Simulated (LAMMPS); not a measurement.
Consider a symmetric tilt boundary about [1-10] in CdTe (zinc blende), boundary plane (111) of one grain on (-1-11) of the other (0 K).

Model: classical force field (static), pair style sw, file CdTe.sw, run in LAMMPS.

Starting crystal:

Space group F-43m (No. 216); a = 6.5064 Å, b = 6.5064 Å, c = 6.5064 Å, α = 90.00°, β = 90.00°, γ = 90.00°

```tsv
atom	site	symmetry	x	y	z
Cd	4a	-43m	0.0000	0.0000	0.0000
Te	4d	-43m	0.7500	0.7500	0.7500
```

Estimate the disorientation (full cubic symmetry), the boundary energy (lowest found), the excess volume for this model.

disorientation (full cubic symmetry): 60.00 °; boundary energy (lowest found): 0.000 J/m²; excess volume: 0.00 Å.

Caution: in zinc blende a boundary also has a polarity, which the axes of the two grains fix.
